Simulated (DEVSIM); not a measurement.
CdTe p-n junction from an implanted or diffused profile

Structure: CdTe p-n junction from an implanted or diffused profile, at 300 K.

| layer (left to right) | material | thickness (μm) | Nd (cm⁻³) | τn (s) | τp (s) |
|---|---|---|---|---|---|
| 1 | CdTe | 170 | 2.1e15 | 5.5e-9 | 5.5e-9 |

Added acceptor profile: 2.8e16 cm⁻³ × exp(−(x − 0.1 μm)²/(2·(0.059 μm)²)). Left contact: ohmic. Right contact: ohmic. Voltage is applied to the left contact. Recombination: SRH at mid-gap, radiative. Mobility is μmin + (μ − μmin)/(1 + (N/Nref)^α).

This is a model device: material constants are rounded textbook-type values typed into the input, and sizes, dopings and lifetimes were drawn at random. Values at 300 K.

```tsv
parameter	CdTe
gap (eV)	1.5
affinity (eV)	4.28
permittivity	10.2
Nc (cm⁻³)	8e17
Nv (cm⁻³)	1.8e19
μn (cm²/Vs)	1000
μp (cm²/Vs)	80
μn,min	100
μp,min	10
Nref,n	1e17
Nref,p	1e17
αn	0.6
αp	0.6
B (cm³/s)	1e-10
```

Simulated with DEVSIM: 1D drift-diffusion, Boltzmann statistics, complete ionisation; no tunnelling, impact ionisation, image-force lowering or self-heating.

- Potential step across the device at zero bias: 1.132 V
- Dark forward voltage at 1 A/cm²: 1.063 V

Dark reverse current:

| V (V) | J (A/cm²) |
|---|---|
| -0.40 | -2.6e-10 |
| -1.00 | -5.4e-10 |
| -2.00 | -9.0e-10 |
| -3.00 | -1.2e-9 |
| -4.00 | -1.4e-9 |
| -6.00 | -1.9e-9 |
| -8.00 | -2.3e-9 |
| -10.00 | -2.6e-9 |
| -13.00 | -3.0e-9 |
| -16.00 | -3.4e-9 |
| -20.00 | -3.9e-9 |

Small-signal capacitance in reverse bias (quasi-static):

| V (V) | C (nF/cm²) |
|---|---|
| -0.4 | 9.48 |
| -1 | 8.04 |
| -2 | 6.62 |
| -3 | 5.76 |
| -4 | 5.17 |
| -6 | 4.41 |
| -8 | 3.93 |
| -10 | 3.58 |
| -13 | 3.20 |
| -16 | 2.92 |
| -20 | 2.64 |
